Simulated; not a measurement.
The parent structure is CrPdO₂ (space group R-3m, No. 166), computed here as a ferromagnet; the real compound orders antiferromagnetically.

```
CrPdO2
1.0
    1.47363     0.85080     5.97185
   -1.47363     0.85080     5.97185
    0.00000    -1.70161     5.97185
Cr Pd O
1 1 2
Cartesian
  0.00000   0.00000   8.95778
  0.00000   0.00000   0.00000
  0.00000   0.00000  15.92930
  0.00000   0.00000   1.98626
```

All numbers come from PBEsol+U (U_eff on d states: Cr 3.70 eV), no SOC.

For the base:

```
Quantity           Result
---------------  --------
Volume per atom  11.23 Å³
Band gap             zero
```

The change: the non-magnetic state is imposed and the cell is relaxed again.

### Question
What happens to the volume per atom, energy relative to the base and band gap?

### Answer
The volume per atom drops by 1.17 Å³ to 10.06 Å³; the energy rises by 0.65 eV/atom (to 0.01 eV only: unlike meshes or grids); the band gap stays zero.

Magnetic state unchecked against other starts. The k-mesh was thinned below the usual density (17×17×17 for the base, 18×18×18 for the non-magnetic cell). Relaxations can't break the symmetry they start with, and stability was not tested.
